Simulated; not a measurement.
SnSe (Cmcm, No. 63, 4 atoms in the cell; start mp-2168; a measured phase of this formula has another space group), treated with PBE (plane waves, PAW).

Numerical settings: plane-wave cutoff 500 eV, 10×10×10 k mesh, Fermi–Dirac smearing 0.05 eV, scalar-relativistic PAW data made under PBE.

Cell (relaxed at this level):

```xyz
4
Lattice="2.1469 -6.0083 0.0000 2.1469 6.0083 0.0000 0.0000 0.0000 4.2989" Properties=species:S:1:pos:R:3 pbc="T T T"
Sn     2.1469     4.4603     1.0747
Sn     2.1469    -4.4603     3.2241
Se     2.1469     1.7234     1.0747
Se     2.1469    -1.7234     3.2241
```

Problem. Estimate the band gap that the calculation returns.

Solution. 
* **band gap**: 0.45 eV (on the SCF k mesh)

Note: the relaxation could not lower the start's symmetry, so the cell can be a saddle point above a distorted one; the cell has widely spaced layers and the level no dispersion term, so their spacing and the moduli can rest on weak binding.

Spin–orbit coupling is not included.

Computed values are for the static lattice.

Computing time: around 2.1 core-minutes (rough).

A start named mp-… is a Materials Project structure, which need not be a measured phase.
